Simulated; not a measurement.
Consider this model of amorphous Al45O72H9. The frame is taken from the quench, at a set temperature of 300 K (mean kinetic temperature of the stretch 392 K), run with the CHGNet potential and a short-range wall. O atoms were pushed apart under 1.9 Å during the dynamics, to hinder bonds among them. The volume is set by the preparation, not predicted. It is a model cell: composition and starting density were chosen by hand, and all elements were melted together. The stretch lasted under a few ps.

```
CELL_PARAMETERS angstrom
     10.76450     0.00000     0.00000
      0.00000    10.76450     0.00000
      0.00000     0.00000    10.76450
ATOMIC_POSITIONS crystal
  Al 0.63268 0.73992 0.48222
  Al 0.41421 0.17996 0.20920
  Al 0.34125 0.09377 0.48586
  Al 0.94245 0.45647 0.97002
  Al 0.74026 0.87350 0.85385
  Al 0.86174 0.79561 0.62773
  Al 0.18154 0.80371 0.67748
  Al 0.23432 0.02972 0.87313
  Al 0.49178 0.97958 0.98540
  Al 0.41841 0.21738 0.92247
  Al 0.52006 0.99342 0.72410
  Al 0.01706 0.59496 0.69092
  Al 0.93152 0.49714 0.26122
  Al 0.16735 0.55612 0.42611
  Al 0.65195 0.12968 0.12044
  Al 0.22208 0.59496 0.92446
  Al 0.69705 0.18516 0.85333
  Al 0.56859 0.42888 0.74425
  Al 0.02808 0.78227 0.25546
  Al 0.68968 0.21854 0.38128
  Al 0.75830 0.57219 0.80137
  Al 0.80331 0.91330 0.13490
  Al 0.64691 0.48181 0.32377
  Al 0.96319 0.30646 0.72766
  Al 0.25799 0.44966 0.64935
  Al 0.17451 0.31642 0.83818
  Al 0.42283 0.51360 0.44339
  Al 0.44620 0.68776 0.71083
  Al 0.94730 0.23976 0.45529
  Al 0.87588 0.22666 0.15408
  Al 0.05139 0.00381 0.09120
  Al 0.40534 0.85893 0.47716
  Al 0.30443 0.69569 0.19804
  Al 0.79268 0.45372 0.53042
  Al 0.12189 0.05612 0.36150
  Al 0.49035 0.62843 0.96569
  Al 0.67442 0.42470 0.02825
  Al 0.94985 0.10102 0.89298
  Al 0.29207 0.93333 0.19607
  Al 0.76037 0.66884 0.10203
  Al 0.56894 0.81792 0.20765
  Al 0.20015 0.32463 0.34369
  Al 0.77482 0.09156 0.63962
  Al 0.07067 0.03102 0.63349
  Al 0.40307 0.42572 0.14194
  O  0.08049 0.21490 0.36046
  O  0.93045 0.10079 0.53597
  O  0.92342 0.49352 0.78572
  O  0.38996 0.04537 0.12490
  O  0.07552 0.45181 0.33701
  O  0.79607 0.93535 0.69412
  O  0.67103 0.35697 0.86412
  O  0.32453 0.20474 0.34654
  O  0.48060 0.44388 0.28801
  O  0.79396 0.04619 0.91564
  O  0.66790 0.35922 0.44947
  O  0.58660 0.70580 0.07369
  O  0.74000 0.78908 0.23602
  O  0.77128 0.83010 0.49019
  O  0.11832 0.68831 0.78958
  O  0.03835 0.85932 0.61139
  O  0.62416 0.11253 0.71813
  O  0.84484 0.24330 0.32312
  O  0.34911 0.22547 0.59152
  O  0.15045 0.32459 0.67459
  O  0.31568 0.94917 0.36723
  O  0.51111 0.47036 0.01820
  O  0.08186 0.99016 0.93082
  O  0.06626 0.57706 0.98422
  O  0.18051 0.79157 0.18649
  O  0.57222 0.88540 0.85823
  O  0.41396 0.05101 0.84424
  O  0.14827 0.56769 0.59869
  O  0.82358 0.51930 0.38039
  O  0.27961 0.43047 0.46389
  O  0.70264 0.48560 0.65462
  O  0.45409 0.30418 0.77153
  O  0.42095 0.27307 0.07784
  O  0.72768 0.27490 0.09259
  O  0.93116 0.39319 0.12669
  O  0.91110 0.63826 0.57862
  O  0.19655 0.96965 0.72747
  O  0.01858 0.32221 0.89551
  O  0.57154 0.17277 0.26898
  O  0.57904 0.14314 0.96563
  O  0.01790 0.14628 0.75141
  O  0.81556 0.22537 0.73043
  O  0.44006 0.99995 0.56781
  O  0.25371 0.45908 0.82694
  O  0.31423 0.58237 0.07570
  O  0.92204 0.35709 0.56721
  O  0.79018 0.54466 0.96430
  O  0.55246 0.78681 0.62636
  O  0.36469 0.68631 0.87032
  O  0.70859 0.51630 0.17145
  O  0.56854 0.59109 0.81579
  O  0.79653 0.80607 0.00026
  O  0.24971 0.20131 0.90491
  O  0.42401 0.53427 0.63270
  O  0.30762 0.63172 0.36069
  O  0.05706 0.68332 0.38757
  O  0.60081 0.96250 0.11102
  O  0.32063 0.77106 0.60203
  O  0.23792 0.37114 0.18983
  O  0.02010 0.91485 0.37214
  O  0.95907 0.88596 0.15422
  O  0.98202 0.15521 0.05919
  O  0.93886 0.64870 0.17596
  O  0.80053 0.07058 0.17696
  O  0.54035 0.82801 0.37818
  O  0.16233 0.04068 0.20345
  O  0.68012 0.09791 0.48627
  O  0.80008 0.72934 0.77348
  O  0.57396 0.59344 0.43315
  O  0.30692 0.91438 0.98711
  O  0.40923 0.81646 0.17304
  O  0.17629 0.06218 0.51383
  H  0.80406 0.86958 0.41568
  H  0.03713 0.61933 0.06142
  H  0.03917 0.88116 0.46069
  H  0.17328 0.41119 0.14090
  H  0.40370 0.25916 0.68921
  H  0.29283 0.83433 0.94006
  H  0.60527 0.04618 0.50427
  H  0.26382 0.24110 0.61772
  H  0.99596 0.67643 0.46003
```

Calculation: PBE, scalar-relativistic without spin-orbit coupling (plane waves to 420 eV, PAW). Sampling: the zone centre alone; Fermi-Dirac width 0.02 eV; no spin polarisation.

Question: What static pressure (without the ions' kinetic part) does the frame have on this sampling and cutoff?

Answer: 3.85 GPa

Question: Give the DFT forces beside those of the CHGNet potential, and the mean absolute difference of the components.

Answer: 
```json
[
 {"atom": "Al1", "Fx": "-1.04", "Fy": "0.75", "Fz": "0.08", "Fx CHGNet": "-0.74", "Fy CHGNet": "0.47", "Fz CHGNet": "0.16"},
 {"atom": "Al2", "Fx": "0.16", "Fy": "-1.12", "Fz": "1.29", "Fx CHGNet": "0.32", "Fy CHGNet": "-1.01", "Fz CHGNet": "1.04"},
 {"atom": "Al3", "Fx": "-2.03", "Fy": "1.48", "Fz": "-0.96", "Fx CHGNet": "-1.81", "Fy CHGNet": "1.58", "Fz CHGNet": "-0.90"},
 {"atom": "Al4", "Fx": "1.03", "Fy": "0.55", "Fz": "-0.83", "Fx CHGNet": "0.64", "Fy CHGNet": "0.28", "Fz CHGNet": "-0.65"},
 {"atom": "Al5", "Fx": "1.25", "Fy": "-0.41", "Fz": "0.42", "Fx CHGNet": "1.01", "Fy CHGNet": "-0.40", "Fz CHGNet": "0.30"},
 {"atom": "Al6", "Fx": "1.22", "Fy": "0.20", "Fz": "0.66", "Fx CHGNet": "0.90", "Fy CHGNet": "0.15", "Fz CHGNet": "0.46"},
 {"atom": "Al7", "Fx": "-1.26", "Fy": "0.45", "Fz": "1.50", "Fx CHGNet": "-0.88", "Fy CHGNet": "0.24", "Fz CHGNet": "1.38"},
 {"atom": "Al8", "Fx": "0.63", "Fy": "-0.27", "Fz": "0.32", "Fx CHGNet": "0.75", "Fy CHGNet": "-0.25", "Fz CHGNet": "0.46"},
 {"atom": "Al9", "Fx": "-0.72", "Fy": "-0.60", "Fz": "0.06", "Fx CHGNet": "-0.85", "Fy CHGNet": "-0.51", "Fz CHGNet": "0.16"},
 {"atom": "Al10", "Fx": "1.10", "Fy": "-0.43", "Fz": "-1.44", "Fx CHGNet": "1.01", "Fy CHGNet": "-0.24", "Fz CHGNet": "-1.19"},
 {"atom": "Al11", "Fx": "-1.27", "Fy": "-1.33", "Fz": "0.35", "Fx CHGNet": "-1.18", "Fy CHGNet": "-1.43", "Fz CHGNet": "0.16"},
 {"atom": "Al12", "Fx": "0.34", "Fy": "0.09", "Fz": "1.42", "Fx CHGNet": "0.34", "Fy CHGNet": "-0.01", "Fz CHGNet": "1.17"},
 {"atom": "Al13", "Fx": "0.34", "Fy": "1.15", "Fz": "-0.90", "Fx CHGNet": "0.42", "Fy CHGNet": "0.90", "Fz CHGNet": "-0.79"},
 {"atom": "Al14", "Fx": "-1.00", "Fy": "2.19", "Fz": "0.33", "Fx CHGNet": "-0.81", "Fy CHGNet": "1.71", "Fz CHGNet": "0.19"},
 {"atom": "Al15", "Fx": "0.07", "Fy": "-1.30", "Fz": "0.59", "Fx CHGNet": "0.08", "Fy CHGNet": "-0.85", "Fz CHGNet": "0.56"},
 {"atom": "Al16", "Fx": "-0.07", "Fy": "0.87", "Fz": "-1.99", "Fx CHGNet": "0.00", "Fy CHGNet": "0.66", "Fz CHGNet": "-1.65"},
 {"atom": "Al17", "Fx": "-0.03", "Fy": "0.51", "Fz": "-0.68", "Fx CHGNet": "0.09", "Fy CHGNet": "0.74", "Fz CHGNet": "-0.56"},
 {"atom": "Al18", "Fx": "-0.56", "Fy": "0.12", "Fz": "0.55", "Fx CHGNet": "-0.51", "Fy CHGNet": "0.00", "Fz CHGNet": "0.35"},
 {"atom": "Al19", "Fx": "-0.38", "Fy": "-0.95", "Fz": "0.20", "Fx CHGNet": "-0.35", "Fy CHGNet": "-0.87", "Fz CHGNet": "0.08"},
 {"atom": "Al20", "Fx": "-0.72", "Fy": "-1.13", "Fz": "-1.98", "Fx CHGNet": "-0.53", "Fy CHGNet": "-0.78", "Fz CHGNet": "-1.79"},
 {"atom": "Al21", "Fx": "0.43", "Fy": "0.23", "Fz": "-1.18", "Fx CHGNet": "0.19", "Fy CHGNet": "0.06", "Fz CHGNet": "-1.03"},
 {"atom": "Al22", "Fx": "-1.88", "Fy": "-0.99", "Fz": "-0.62", "Fx CHGNet": "-1.48", "Fy CHGNet": "-0.83", "Fz CHGNet": "-0.57"},
 {"atom": "Al23", "Fx": "0.95", "Fy": "0.84", "Fz": "-0.02", "Fx CHGNet": "0.67", "Fy CHGNet": "0.49", "Fz CHGNet": "0.12"},
 {"atom": "Al24", "Fx": "-0.73", "Fy": "0.64", "Fz": "-0.75", "Fx CHGNet": "-0.50", "Fy CHGNet": "0.51", "Fz CHGNet": "-0.50"},
 {"atom": "Al25", "Fx": "0.46", "Fy": "1.43", "Fz": "-0.20", "Fx CHGNet": "0.53", "Fy CHGNet": "1.02", "Fz CHGNet": "-0.10"},
 {"atom": "Al26", "Fx": "-1.60", "Fy": "0.99", "Fz": "-0.13", "Fx CHGNet": "-1.56", "Fy CHGNet": "1.35", "Fz CHGNet": "-0.36"},
 {"atom": "Al27", "Fx": "0.41", "Fy": "1.64", "Fz": "-1.06", "Fx CHGNet": "0.53", "Fy CHGNet": "1.40", "Fz CHGNet": "-0.84"},
 {"atom": "Al28", "Fx": "0.21", "Fy": "-0.37", "Fz": "-0.22", "Fx CHGNet": "0.21", "Fy CHGNet": "-0.29", "Fz CHGNet": "-0.15"},
 {"atom": "Al29", "Fx": "0.46", "Fy": "-0.31", "Fz": "-0.94", "Fx CHGNet": "0.28", "Fy CHGNet": "-0.16", "Fz CHGNet": "-0.84"},
 {"atom": "Al30", "Fx": "-0.35", "Fy": "0.83", "Fz": "0.99", "Fx CHGNet": "-0.39", "Fy CHGNet": "0.95", "Fz CHGNet": "0.81"},
 {"atom": "Al31", "Fx": "-0.15", "Fy": "0.75", "Fz": "-0.04", "Fx CHGNet": "-0.27", "Fy CHGNet": "0.62", "Fz CHGNet": "0.03"},
 {"atom": "Al32", "Fx": "0.32", "Fy": "-0.53", "Fz": "0.41", "Fx CHGNet": "0.22", "Fy CHGNet": "-0.44", "Fz CHGNet": "0.42"},
 {"atom": "Al33", "Fx": "0.81", "Fy": "-1.64", "Fz": "1.29", "Fx CHGNet": "0.85", "Fy CHGNet": "-1.56", "Fz CHGNet": "1.10"},
 {"atom": "Al34", "Fx": "1.20", "Fy": "0.37", "Fz": "-1.43", "Fx CHGNet": "0.96", "Fy CHGNet": "0.34", "Fz CHGNet": "-1.35"},
 {"atom": "Al35", "Fx": "-0.49", "Fy": "-1.65", "Fz": "-0.33", "Fx CHGNet": "-0.44", "Fy CHGNet": "-1.21", "Fz CHGNet": "-0.21"},
 {"atom": "Al36", "Fx": "0.55", "Fy": "-0.35", "Fz": "0.61", "Fx CHGNet": "0.56", "Fy CHGNet": "-0.22", "Fz CHGNet": "0.44"},
 {"atom": "Al37", "Fx": "-0.13", "Fy": "-0.47", "Fz": "0.10", "Fx CHGNet": "0.04", "Fy CHGNet": "-0.59", "Fz CHGNet": "0.03"},
 {"atom": "Al38", "Fx": "1.25", "Fy": "-0.21", "Fz": "1.44", "Fx CHGNet": "0.81", "Fy CHGNet": "0.07", "Fz CHGNet": "1.08"},
 {"atom": "Al39", "Fx": "0.23", "Fy": "-0.02", "Fz": "-0.35", "Fx CHGNet": "0.30", "Fy CHGNet": "0.00", "Fz CHGNet": "-0.59"},
 {"atom": "Al40", "Fx": "0.43", "Fy": "0.76", "Fz": "0.28", "Fx CHGNet": "0.38", "Fy CHGNet": "0.52", "Fz CHGNet": "0.17"},
 {"atom": "Al41", "Fx": "1.17", "Fy": "0.41", "Fz": "-0.63", "Fx CHGNet": "0.90", "Fy CHGNet": "0.31", "Fz CHGNet": "-0.56"},
 {"atom": "Al42", "Fx": "-0.18", "Fy": "0.05", "Fz": "0.13", "Fx CHGNet": "-0.10", "Fy CHGNet": "0.09", "Fz CHGNet": "0.41"},
 {"atom": "Al43", "Fx": "0.91", "Fy": "-0.47", "Fz": "-1.49", "Fx CHGNet": "0.67", "Fy CHGNet": "-0.20", "Fz CHGNet": "-1.24"},
 {"atom": "Al44", "Fx": "-1.23", "Fy": "0.36", "Fz": "0.25", "Fx CHGNet": "-1.10", "Fy CHGNet": "0.45", "Fz CHGNet": "0.22"},
 {"atom": "Al45", "Fx": "-0.36", "Fy": "1.24", "Fz": "-1.33", "Fx CHGNet": "-0.24", "Fy CHGNet": "0.86", "Fz CHGNet": "-1.08"},
 {"atom": "O46", "Fx": "-0.56", "Fy": "0.27", "Fz": "0.31", "Fx CHGNet": "-0.46", "Fy CHGNet": "0.35", "Fz CHGNet": "0.24"},
 {"atom": "O47", "Fx": "-0.57", "Fy": "-0.57", "Fz": "0.93", "Fx CHGNet": "-0.50", "Fy CHGNet": "-0.76", "Fz CHGNet": "0.90"},
 {"atom": "O48", "Fx": "0.02", "Fy": "-0.39", "Fz": "-0.43", "Fx CHGNet": "-0.04", "Fy CHGNet": "-0.31", "Fz CHGNet": "-0.35"},
 {"atom": "O49", "Fx": "0.56", "Fy": "1.37", "Fz": "-0.02", "Fx CHGNet": "0.40", "Fy CHGNet": "1.27", "Fz CHGNet": "0.03"},
 {"atom": "O50", "Fx": "0.31", "Fy": "-0.40", "Fz": "0.41", "Fx CHGNet": "0.25", "Fy CHGNet": "-0.50", "Fz CHGNet": "0.42"},
 {"atom": "O51", "Fx": "0.18", "Fy": "1.00", "Fz": "0.89", "Fx CHGNet": "0.11", "Fy CHGNet": "0.96", "Fz CHGNet": "0.86"},
 {"atom": "O52", "Fx": "-0.13", "Fy": "0.31", "Fz": "0.65", "Fx CHGNet": "-0.12", "Fy CHGNet": "0.31", "Fz CHGNet": "0.62"},
 {"atom": "O53", "Fx": "0.22", "Fy": "-0.45", "Fz": "0.08", "Fx CHGNet": "0.12", "Fy CHGNet": "-0.30", "Fz CHGNet": "0.03"},
 {"atom": "O54", "Fx": "-0.39", "Fy": "-0.24", "Fz": "0.21", "Fx CHGNet": "-0.36", "Fy CHGNet": "-0.16", "Fz CHGNet": "0.20"},
 {"atom": "O55", "Fx": "0.37", "Fy": "0.51", "Fz": "-0.79", "Fx CHGNet": "0.27", "Fy CHGNet": "0.32", "Fz CHGNet": "-0.74"},
 {"atom": "O56", "Fx": "-0.66", "Fy": "1.05", "Fz": "-0.09", "Fx CHGNet": "-0.45", "Fy CHGNet": "1.14", "Fz CHGNet": "-0.11"},
 {"atom": "O57", "Fx": "-0.17", "Fy": "-0.42", "Fz": "-0.04", "Fx CHGNet": "-0.08", "Fy CHGNet": "-0.39", "Fz CHGNet": "-0.02"},
 {"atom": "O58", "Fx": "-0.87", "Fy": "0.34", "Fz": "-0.42", "Fx CHGNet": "-0.92", "Fy CHGNet": "0.40", "Fz CHGNet": "-0.33"},
 {"atom": "O59", "Fx": "-0.01", "Fy": "-0.83", "Fz": "-0.27", "Fx CHGNet": "0.02", "Fy CHGNet": "-0.77", "Fz CHGNet": "-0.52"},
 {"atom": "O60", "Fx": "1.08", "Fy": "0.94", "Fz": "-0.13", "Fx CHGNet": "0.80", "Fy CHGNet": "1.02", "Fz CHGNet": "-0.07"},
 {"atom": "O61", "Fx": "-1.74", "Fy": "-0.09", "Fz": "-0.45", "Fx CHGNet": "-1.55", "Fy CHGNet": "-0.21", "Fz CHGNet": "-0.41"},
 {"atom": "O62", "Fx": "0.48", "Fy": "-0.04", "Fz": "0.03", "Fx CHGNet": "0.66", "Fy CHGNet": "-0.01", "Fz CHGNet": "0.01"},
 {"atom": "O63", "Fx": "-0.24", "Fy": "0.51", "Fz": "0.89", "Fx CHGNet": "-0.17", "Fy CHGNet": "0.39", "Fz CHGNet": "0.76"},
 {"atom": "O64", "Fx": "0.84", "Fy": "0.00", "Fz": "0.18", "Fx CHGNet": "0.95", "Fy CHGNet": "-0.20", "Fz CHGNet": "0.11"},
 {"atom": "O65", "Fx": "-0.56", "Fy": "-0.23", "Fz": "0.04", "Fx CHGNet": "-0.86", "Fy CHGNet": "-0.27", "Fz CHGNet": "0.10"},
 {"atom": "O66", "Fx": "0.23", "Fy": "0.34", "Fz": "0.60", "Fx CHGNet": "0.22", "Fy CHGNet": "0.16", "Fz CHGNet": "0.61"},
 {"atom": "O67", "Fx": "0.34", "Fy": "0.24", "Fz": "0.41", "Fx CHGNet": "0.20", "Fy CHGNet": "0.24", "Fz CHGNet": "0.46"},
 {"atom": "O68", "Fx": "-1.04", "Fy": "0.33", "Fz": "0.66", "Fx CHGNet": "-0.88", "Fy CHGNet": "0.28", "Fz CHGNet": "0.66"},
 {"atom": "O69", "Fx": "0.20", "Fy": "-1.36", "Fz": "0.60", "Fx CHGNet": "0.10", "Fy CHGNet": "-1.07", "Fz CHGNet": "0.64"},
 {"atom": "O70", "Fx": "-0.90", "Fy": "0.54", "Fz": "0.14", "Fx CHGNet": "-0.96", "Fy CHGNet": "0.60", "Fz CHGNet": "0.15"},
 {"atom": "O71", "Fx": "-0.04", "Fy": "0.86", "Fz": "-0.55", "Fx CHGNet": "0.05", "Fy CHGNet": "0.76", "Fz CHGNet": "-0.50"},
 {"atom": "O72", "Fx": "-1.10", "Fy": "0.89", "Fz": "-0.30", "Fx CHGNet": "-0.87", "Fy CHGNet": "0.96", "Fz CHGNet": "-0.45"},
 {"atom": "O73", "Fx": "0.82", "Fy": "-0.93", "Fz": "-1.62", "Fx CHGNet": "0.81", "Fy CHGNet": "-0.84", "Fz CHGNet": "-1.57"},
 {"atom": "O74", "Fx": "-1.43", "Fy": "-0.43", "Fz": "0.40", "Fx CHGNet": "-1.14", "Fy CHGNet": "-0.47", "Fz CHGNet": "0.22"},
 {"atom": "O75", "Fx": "-0.35", "Fy": "-1.45", "Fz": "0.37", "Fx CHGNet": "-0.44", "Fy CHGNet": "-1.16", "Fz CHGNet": "0.23"},
 {"atom": "O76", "Fx": "-1.20", "Fy": "0.69", "Fz": "2.11", "Fx CHGNet": "-1.10", "Fy CHGNet": "0.75", "Fz CHGNet": "2.11"},
 {"atom": "O77", "Fx": "-0.05", "Fy": "0.46", "Fz": "0.60", "Fx CHGNet": "-0.09", "Fy CHGNet": "0.37", "Fz CHGNet": "0.64"},
 {"atom": "O78", "Fx": "-0.37", "Fy": "1.07", "Fz": "0.56", "Fx CHGNet": "-0.39", "Fy CHGNet": "0.92", "Fz CHGNet": "0.33"},
 {"atom": "O79", "Fx": "-0.26", "Fy": "0.96", "Fz": "-0.68", "Fx CHGNet": "-0.31", "Fy CHGNet": "0.83", "Fz CHGNet": "-0.62"},
 {"atom": "O80", "Fx": "0.46", "Fy": "0.01", "Fz": "0.19", "Fx CHGNet": "0.57", "Fy CHGNet": "0.17", "Fz CHGNet": "0.32"},
 {"atom": "O81", "Fx": "-0.65", "Fy": "0.77", "Fz": "-0.20", "Fx CHGNet": "-0.56", "Fy CHGNet": "0.69", "Fz CHGNet": "-0.16"},
 {"atom": "O82", "Fx": "1.03", "Fy": "-1.14", "Fz": "0.18", "Fx CHGNet": "0.86", "Fy CHGNet": "-0.94", "Fz CHGNet": "0.10"},
 {"atom": "O83", "Fx": "-0.21", "Fy": "0.56", "Fz": "-0.27", "Fx CHGNet": "0.00", "Fy CHGNet": "0.53", "Fz CHGNet": "-0.31"},
 {"atom": "O84", "Fx": "0.40", "Fy": "0.38", "Fz": "-0.53", "Fx CHGNet": "0.37", "Fy CHGNet": "0.23", "Fz CHGNet": "-0.42"},
 {"atom": "O85", "Fx": "-1.16", "Fy": "-0.14", "Fz": "0.24", "Fx CHGNet": "-1.07", "Fy CHGNet": "-0.29", "Fz CHGNet": "0.14"},
 {"atom": "O86", "Fx": "1.53", "Fy": "-1.58", "Fz": "-0.26", "Fx CHGNet": "1.44", "Fy CHGNet": "-1.40", "Fz CHGNet": "-0.24"},
 {"atom": "O87", "Fx": "-0.74", "Fy": "0.11", "Fz": "1.30", "Fx CHGNet": "-0.77", "Fy CHGNet": "-0.19", "Fz CHGNet": "1.03"},
 {"atom": "O88", "Fx": "1.77", "Fy": "-0.99", "Fz": "0.82", "Fx CHGNet": "1.65", "Fy CHGNet": "-1.09", "Fz CHGNet": "0.90"},
 {"atom": "O89", "Fx": "-0.14", "Fy": "0.85", "Fz": "0.93", "Fx CHGNet": "-0.07", "Fy CHGNet": "0.85", "Fz CHGNet": "0.73"},
 {"atom": "O90", "Fx": "0.04", "Fy": "-0.34", "Fz": "0.43", "Fx CHGNet": "0.11", "Fy CHGNet": "-0.43", "Fz CHGNet": "0.42"},
 {"atom": "O91", "Fx": "0.32", "Fy": "0.03", "Fz": "-0.56", "Fx CHGNet": "0.32", "Fy CHGNet": "0.15", "Fz CHGNet": "-0.61"},
 {"atom": "O92", "Fx": "-0.24", "Fy": "-0.42", "Fz": "0.77", "Fx CHGNet": "-0.22", "Fy CHGNet": "-0.15", "Fz CHGNet": "0.69"},
 {"atom": "O93", "Fx": "0.26", "Fy": "-0.56", "Fz": "-0.84", "Fx CHGNet": "0.15", "Fy CHGNet": "-0.27", "Fz CHGNet": "-0.72"},
 {"atom": "O94", "Fx": "-0.38", "Fy": "0.34", "Fz": "-0.85", "Fx CHGNet": "-0.47", "Fy CHGNet": "0.33", "Fz CHGNet": "-0.73"},
 {"atom": "O95", "Fx": "-0.56", "Fy": "-0.45", "Fz": "0.88", "Fx CHGNet": "-0.44", "Fy CHGNet": "-0.31", "Fz CHGNet": "0.68"},
 {"atom": "O96", "Fx": "0.84", "Fy": "-0.12", "Fz": "-0.09", "Fx CHGNet": "0.72", "Fy CHGNet": "-0.18", "Fz CHGNet": "-0.17"},
 {"atom": "O97", "Fx": "-0.44", "Fy": "0.91", "Fz": "-0.11", "Fx CHGNet": "-0.41", "Fy CHGNet": "0.76", "Fz CHGNet": "-0.05"},
 {"atom": "O98", "Fx": "1.38", "Fy": "-2.14", "Fz": "0.90", "Fx CHGNet": "1.30", "Fy CHGNet": "-2.40", "Fz CHGNet": "0.95"},
 {"atom": "O99", "Fx": "-0.91", "Fy": "-1.56", "Fz": "-0.93", "Fx CHGNet": "-0.72", "Fy CHGNet": "-1.26", "Fz CHGNet": "-0.74"},
 {"atom": "O100", "Fx": "0.59", "Fy": "-0.07", "Fz": "-0.75", "Fx CHGNet": "0.51", "Fy CHGNet": "0.08", "Fz CHGNet": "-0.64"},
 {"atom": "O101", "Fx": "0.33", "Fy": "-0.46", "Fz": "1.15", "Fx CHGNet": "0.32", "Fy CHGNet": "-0.44", "Fz CHGNet": "0.98"},
 {"atom": "O102", "Fx": "1.21", "Fy": "-0.93", "Fz": "0.60", "Fx CHGNet": "1.19", "Fy CHGNet": "-0.84", "Fz CHGNet": "0.60"},
 {"atom": "O103", "Fx": "0.63", "Fy": "-0.08", "Fz": "-0.08", "Fx CHGNet": "0.54", "Fy CHGNet": "-0.08", "Fz CHGNet": "-0.27"},
 {"atom": "O104", "Fx": "1.20", "Fy": "0.50", "Fz": "-0.84", "Fx CHGNet": "1.01", "Fy CHGNet": "0.35", "Fz CHGNet": "-0.84"},
 {"atom": "O105", "Fx": "0.88", "Fy": "0.10", "Fz": "1.16", "Fx CHGNet": "0.83", "Fy CHGNet": "0.06", "Fz CHGNet": "1.14"},
 {"atom": "O106", "Fx": "1.10", "Fy": "1.56", "Fz": "-1.11", "Fx CHGNet": "1.20", "Fy CHGNet": "1.31", "Fz CHGNet": "-0.95"},
 {"atom": "O107", "Fx": "0.65", "Fy": "-1.27", "Fz": "-1.10", "Fx CHGNet": "0.75", "Fy CHGNet": "-1.29", "Fz CHGNet": "-0.90"},
 {"atom": "O108", "Fx": "-0.06", "Fy": "-0.95", "Fz": "0.19", "Fx CHGNet": "-0.08", "Fy CHGNet": "-0.97", "Fz CHGNet": "0.03"},
 {"atom": "O109", "Fx": "-0.99", "Fy": "0.19", "Fz": "0.20", "Fx CHGNet": "-0.93", "Fy CHGNet": "0.06", "Fz CHGNet": "0.16"},
 {"atom": "O110", "Fx": "-0.72", "Fy": "0.20", "Fz": "0.27", "Fx CHGNet": "-0.69", "Fy CHGNet": "0.31", "Fz CHGNet": "0.28"},
 {"atom": "O111", "Fx": "-0.05", "Fy": "-0.20", "Fz": "-0.37", "Fx CHGNet": "-0.06", "Fy CHGNet": "-0.08", "Fz CHGNet": "-0.31"},
 {"atom": "O112", "Fx": "0.26", "Fy": "-1.26", "Fz": "1.36", "Fx CHGNet": "0.18", "Fy CHGNet": "-1.31", "Fz CHGNet": "1.30"},
 {"atom": "O113", "Fx": "-0.40", "Fy": "-0.34", "Fz": "-0.47", "Fx CHGNet": "-0.24", "Fy CHGNet": "-0.25", "Fz CHGNet": "-0.28"},
 {"atom": "O114", "Fx": "0.74", "Fy": "-0.30", "Fz": "0.07", "Fx CHGNet": "0.62", "Fy CHGNet": "-0.16", "Fz CHGNet": "0.14"},
 {"atom": "O115", "Fx": "-0.78", "Fy": "-1.51", "Fz": "-1.69", "Fx CHGNet": "-0.82", "Fy CHGNet": "-1.24", "Fz CHGNet": "-1.52"},
 {"atom": "O116", "Fx": "-0.34", "Fy": "-1.30", "Fz": "0.69", "Fx CHGNet": "-0.23", "Fy CHGNet": "-1.26", "Fz CHGNet": "0.72"},
 {"atom": "O117", "Fx": "0.94", "Fy": "0.59", "Fz": "0.09", "Fx CHGNet": "0.86", "Fy CHGNet": "0.43", "Fz CHGNet": "0.01"},
 {"atom": "H118", "Fx": "-0.03", "Fy": "-0.29", "Fz": "-0.21", "Fx CHGNet": "0.00", "Fy CHGNet": "-0.23", "Fz CHGNet": "-0.16"},
 {"atom": "H119", "Fx": "-0.41", "Fy": "0.49", "Fz": "0.63", "Fx CHGNet": "-0.30", "Fy CHGNet": "0.45", "Fz CHGNet": "0.49"},
 {"atom": "H120", "Fx": "-0.52", "Fy": "0.45", "Fz": "-1.11", "Fx CHGNet": "-0.53", "Fy CHGNet": "0.39", "Fz CHGNet": "-0.98"},
 {"atom": "H121", "Fx": "-0.12", "Fy": "-0.10", "Fz": "0.37", "Fx CHGNet": "-0.18", "Fy CHGNet": "-0.01", "Fz CHGNet": "0.23"},
 {"atom": "H122", "Fx": "0.76", "Fy": "-0.04", "Fz": "0.08", "Fx CHGNet": "0.58", "Fy CHGNet": "0.06", "Fz CHGNet": "-0.21"},
 {"atom": "H123", "Fx": "0.45", "Fy": "0.75", "Fz": "0.77", "Fx CHGNet": "0.51", "Fy CHGNet": "0.63", "Fz CHGNet": "0.78"},
 {"atom": "H124", "Fx": "0.37", "Fy": "0.74", "Fz": "-0.57", "Fx CHGNet": "0.23", "Fy CHGNet": "0.57", "Fz CHGNet": "-0.47"},
 {"atom": "H125", "Fx": "-0.92", "Fy": "-0.16", "Fz": "0.00", "Fx CHGNet": "-0.97", "Fy CHGNet": "0.13", "Fz CHGNet": "0.10"},
 {"atom": "H126", "Fx": "-0.18", "Fy": "-0.05", "Fz": "-0.36", "Fx CHGNet": "-0.25", "Fy CHGNet": "0.01", "Fz CHGNet": "-0.25"}
]
```
(forces in eV/Å)
Mean absolute difference 0.122 eV/Å against an r.m.s. DFT component of 0.79 eV/Å.
